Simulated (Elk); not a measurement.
How far to go with the basis cutoff: W (Im-3m, 1 atom in the cell)

```yaml
crystal:
  lattice:
    - [-1.57210, 1.57210, 1.57210]
    - [1.57210, -1.57210, 1.57210]
    - [1.57210, 1.57210, -1.57210]
  atoms:
    - { symbol: W, position: [0.00000, 0.00000, 0.00000] }
```

Method: PBE, all-electron FP-LAPW, Elk's shipped species files, APW+lo basis with extra local orbitals in Elk.

Base settings: xctype = 20; rgkmax = 8; swidth = 0.00367493 Ha; ngridk = 5 5 5; gmaxvr = 16 1/bohr; nxlo = 2; lorbcnd = true; rmtscf = 0.86; lmaxi = 3; maxscl = 100.

The second cell is the first with its lattice scaled by 0.98.

The mesh stays at the base's, so the ladder's end is converged at best in this setting alone.

Only quantities that move along the ladder and can be compared are tabulated.

The starting cell has typed, rounded lattice constants, without a prior relaxation at this level. Its lattice was rescaled by up to half a per cent. Spin polarisation is off. Values depend on the basis (sphere radii, cutoffs, local orbitals), which need not be converged. Without a gap this mesh is coarse (it stands for a supercell whose shortest vector is 14 Å).

Steps (rgkmax): 4.73; 5.06; 5.37; 5.66; 5.93; 6.2; 6.69; 7.16; 7.59; 8; 8.39; 8.76; 9.3; 9.8; 10.58.

Problem. What is the state of the energy of the compressed cell less the first at the end of the ladder?

Solution. Still drifting one way, by 1.6 meV/atom over the last two steps, so the last step is no safe reference.

Problem. What is the coarsest rgkmax that holds the free energy within 5 meV/atom of the last step, with all finer ones?

Solution. 9.3; the step before is off by 16 meV/atom.

| rgkmax | free energy less the last step's (meV/atom) | energy of the compressed cell less the first (meV/atom) |
|---|---|---|
| 4.73 | 4846.45 | 208.20 |
| 5.06 | 3691.10 | 5.11 |
| 5.37 | 2693.64 | 89.08 |
| 5.66 | 2007.18 | 56.92 |
| 5.93 | 1459.03 | 140.56 |
| 6.2 | 1053.86 | 129.47 |
| 6.69 | 518.18 | 172.51 |
| 7.16 | 263.89 | 160.08 |
| 7.59 | 132.88 | 154.84 |
| 8 | 69.27 | 153.52 |
| 8.39 | 34.32 | 157.47 |
| 8.76 | 15.75 | 158.28 |
| 9.3 | 2.72 | 159.44 |
| 9.8 | -1.25 | 160.38 |
| 10.58 | 0.00 | 161.00 |
